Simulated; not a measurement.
Functionals compared on H2O on the 1x1 (0001) surface of hcp Co, ferromagnetic, one in a 2x2 cell, started at the site 'hollow Co-Co-Co over Co at depth 2.0 Å', in the program (plane waves, PAW). The structure was relaxed with PBE; the other rows are single points on it, each with its references at the same level. Cutoff 420 eV.

Model: 19-atom slab, 6.0 Å thick at the start under the adsorbate (thin: gaps and levels are the slab's own), 7x7x1 mesh, Fermi-Dirac 0.1 eV, dipole correction, 8 atoms held, the rest relaxed; no symmetry held; spin-polarised, no spin-orbit, no U, no dispersion correction. At the end the water has left the hollow and sits atop one Co atom, with O 2.35 Å from it. In PBE it is, or lies within 0.03 eV of, the lowest of the starts that converged. These notes are the PBE run's. Adsorption energies are against H2O(g). A negative adsorption energy means that the adsorbate is more stable on the surface than in its reference.

| functional | adsorption energy (eV) | work function of the top face (eV) | change of the work function (eV) | magnetic moment of the cell (μB) | rough cost of the single point |
|---|---|---|---|---|---|
| PBE | -0.22 | 4.01 | -0.96 | 26.75 | – |
| RPBE | … | … | … | 26.94 | very roughly 9 core-minutes |

**Question.** Some entries are withheld; supply them.

**Answer.** 
- RPBE, adsorption energy (eV): -0.01
- RPBE, work function of the top face (eV): 3.88
- RPBE, change of the work function (eV): -0.92

The program is a first-principles code.
